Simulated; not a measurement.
The reference is GaSe in the beta-GaS type structure (space group P6_3/mmc, No. 194; layered, stacked along the Cartesian z axis).

```
CELL_PARAMETERS angstrom
      3.76901     0.00000     0.00000
     -1.88451     3.26406     0.00000
      0.00000     0.00000    15.95971
ATOMIC_POSITIONS crystal
  Ga 0.33333 0.66667 0.17345
  Ga 0.66667 0.33333 0.67345
  Ga 0.66667 0.33333 0.82655
  Ga 0.33333 0.66667 0.32655
  Se 0.33333 0.66667 0.59959
  Se 0.66667 0.33333 0.09959
  Se 0.66667 0.33333 0.40041
  Se 0.33333 0.66667 0.90041
```

Calculations: PBE-D3(BJ) (PAW, scalar-relativistic without spin-orbit coupling).

Base values:

```
Item                  Result
---------------  -----------
Band gap             0.87 eV
Gap character    direct at Γ
Volume per atom     24.54 Å³
```

The change: the layers are restacked (two layers a cell, second shifted by a/√3 one way, start P-6m2; a/√3 is a third of the long diagonal of a hexagonal layer's cell, and shifts in brackets are in units of the in-plane vectors) and relaxed.

Starting cell:

```xyz
8
Lattice="-1.8845 -3.2641 0.0000 -1.8845 3.2641 0.0000 0.0000 0.0000 -15.9597" Properties=species:S:1:pos:R:3 pbc="T T T"
Se    -1.8845    -1.0880     0.0000
Ga    -1.8845     1.0880   -14.7810
Ga    -1.8845     1.0880   -12.3375
Se    -1.8845    -1.0880   -11.1588
Se    -1.8845     3.2641    -7.9799
Ga    -1.8845    -1.0880    -6.8012
Ga    -1.8845    -1.0880    -4.3576
Se    -1.8845     3.2641    -3.1789
```

Q: How does this affect the band gap?

A: The band gap decreases by 0.06 eV to 0.81 eV.

Q: Predict the new gap character.

A: The gap character (in this cell's own zone, which can be folded) stays direct at Γ.

Q: What does the calculation give for the energy relative to the base after the change?

A: The energy is nearly the same.

Q: How does this affect the volume per atom?

A: The volume per atom drops by 0.095 Å³ (24.54 Å³ → 24.45 Å³).

No phonon test of stability was made. k-point labels follow each cell's own Brillouin zone.
